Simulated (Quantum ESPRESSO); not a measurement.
Short convergence ladders for Pd (Fm-3m, 1 atom in the cell)

```
Pd
1.0
    0.00000     1.95084     1.95084
    1.95084     0.00000     1.95084
    1.95084     1.95084     0.00000
Pd
1
Direct
  0.00000   0.00000   0.00000
```

Base method: PBE, SSSP 1.1.2 precision (PBE) pseudopotentials (plane waves; Quantum ESPRESSO 7.5).

Base settings: ecutwfc = 75 Ry; occupations = smearing; smearing = fd; degauss = 0.0073499 Ry; potentials = {Pd: Pd_ONCV_PBE-1.0.oncvpsp.upf}; K_POINTS = automatic 10 10 10 0 0 0; conv_thr = 1e-09 Ry; mixing_beta = 0.4.

The count of work is k-points × plane waves × bands × iterations; it is no time. Core times come from one kind of shared machine, to one figure; runs under 30 s give none.

**The cutoff for the base's potential file**

Level: DFT, PBE, plane waves, SSSP 1.1.2 efficiency (PBE) pseudopotentials. For Pd this set has the same file as the precision set.

The second cell is the first with its lattice scaled by 0.98.

The mesh stays at the base's, so the ladder's end is converged at best in this setting alone.

Only quantities that move along the ladder and can be compared are tabulated.

| ecutwfc | free energy less the last step's (meV/atom) | energy of the compressed cell less the first (meV/atom) | pressure (GPa) | count of work / last |
|---|---|---|---|---|
| 27 Ry | 6420.73 | 42.47 | -320.62 | 0.12 |
| 33 Ry | 1121.29 | 54.84 | -80.45 | 0.13 |
| 42 Ry | 38.39 | 68.38 | 1.55 | 0.24 |
| 51 Ry | 14.18 | 68.74 | 5.80 | 0.32 |
| 60 Ry | 8.80 | 68.81 | 5.79 | 0.36 |
| 72 Ry | 6.74 | 68.84 | 5.85 | 0.47 |
| 90 Ry | 1.01 | 68.78 | 5.83 | 0.65 |
| 120 Ry | 0.00 | 68.77 | 5.95 | 1.0 |

Coarsest ecutwfc that holds the pressure within 0.5 GPa of the last step, with all finer ones: 51 Ry, at 0.32 of the last step's count of work; the step before is off by 4.4 GPa.

Coarsest ecutwfc that holds the free energy within 5 meV/atom of the last step, with all finer ones: 90 Ry; the step before is off by 6.7 meV/atom.

Coarsest ecutwfc that holds the energy of the compressed cell less the first within 2 meV/atom of the last step, with all finer ones: 42 Ry, at 0.24 of the last step's count of work; the step before is off by 14 meV/atom.

At the lowest cutoff the pressure lies 327 GPa under the last step's, the usual sign of Pulay stress in an incomplete plane-wave basis.

**The cutoff for other potential files**

Level: DFT, PBE, plane waves, PSlibrary ultrasoft (PBE, semicore) pseudopotentials.

In this ladder: pseudopotentials = {Pd: Pd.pbe-spn-rrkjus_psl.1.0.0.UPF}. Moved along: ecutrho.

The second cell is the first with its lattice scaled by 0.98.

The mesh stays at the base's, so the ladder's end is converged at best in this setting alone.

Only quantities that move along the ladder and can be compared are tabulated.

| ecutwfc | free energy less the last step's (meV/atom) | energy of the compressed cell less the first (meV/atom) | pressure (GPa) | count of work / last |
|---|---|---|---|---|
| 29 Ry | 9490.76 | 123.73 | -448.93 | 0.050 |
| 36 Ry | 1719.57 | 64.83 | -106.55 | 0.068 |
| 46 Ry | 202.77 | 70.63 | -2.54 | 0.12 |
| 55 Ry | 107.23 | 70.35 | 4.11 | 0.23 |
| 65 Ry | 59.12 | 69.18 | 4.07 | 0.27 |
| 78 Ry | 22.24 | 69.48 | 5.16 | 0.31 |
| 98 Ry | 5.89 | 69.41 | 5.80 | 0.42 |
| 130 Ry | 0.00 | 69.41 | 5.88 | 1.0 |

Coarsest ecutwfc that holds the energy of the compressed cell less the first within 2 meV/atom of the last step, with all finer ones: 46 Ry, at 0.12 of the last step's count of work; the step before is off by 4.6 meV/atom.

Coarsest ecutwfc that holds the free energy within 5 meV/atom: not settled: the last two steps still differ by 5.9 meV/atom, over half the tolerance, so the ladder does not show it.

Coarsest ecutwfc that holds the pressure within 0.5 GPa of the last step, with all finer ones: 98 Ry, at 0.42 of the last step's count of work; the step before is off by 0.72 GPa.

At the lowest cutoff the pressure lies 455 GPa under the last step's, the usual sign of Pulay stress in an incomplete plane-wave basis.

**The relaxed cell against the cutoff**

In this ladder: calculation = vc-relax; tprnfor = default; tstress = default.

The mesh stays at the base's, so the ladder's end is converged at best in this setting alone.

Only quantities that move along the ladder and can be compared are tabulated.

| ecutwfc | relaxed volume (Å³/atom) | relaxation steps | core time / last (rough) |
|---|---|---|---|
| 38 Ry | 14.254 | 3 | – |
| 45 Ry | 15.228 | 2 | – |
| 52 Ry | 15.322 | 2 | – |
| 64 Ry | 15.325 | 2 | 0.3 |
| 75 Ry | 15.321 | 2 | 0.3 |
| 90 Ry | 15.320 | 2 | 0.3 |
| 112 Ry | 15.332 | 2 | 0.3 |
| 150 Ry | 15.332 | 2 | 1 |

Coarsest ecutwfc that holds the relaxed volume within 0.031 Å³/atom of the last step, with all finer ones: 52 Ry; the step before is off by 0.10 Å³/atom.

At the lowest cutoff the cell relaxes to a volume 7.0 % smaller than at the highest.

On the base run: the starting cell has typed, rounded lattice constants, without a prior relaxation at this level. Its lattice was rescaled by up to half a per cent. Spin polarisation is off.
